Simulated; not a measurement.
Consider the following.

```xyz
2
Lattice="0.0311 2.7248 2.7248 2.7248 0.0311 2.7248 2.7558 2.7558 0.0000" Properties=species:S:1:pos:R:3 pbc="T T T"
Mg     0.0000     0.0000     0.0000
Se     2.7558     2.7558     2.7248
```

No spin polarisation.

All numbers come from PBEsol, scalar-relativistic without spin-orbit coupling. k-mesh 10×10×10 (Γ-centred); smearing 0.05 eV (Fermi–Dirac).

### Question
Estimate the band gap.

### Answer
1.65 eV.

### Question
Predict the stress (xx, yy, zz, yz, xz, xy; compression positive).

### Answer
(0.03, 0.03, -0.01, 0.00, 0.00, -0.98) GPa.

The cells carry an imposed strain or load. Whether these cells are dynamically stable was not tested. The cell was made from MgSe in the rock salt structure (space group Fm-3m, No. 225) by this change: tensor shear ε_xy = +1.14 %.
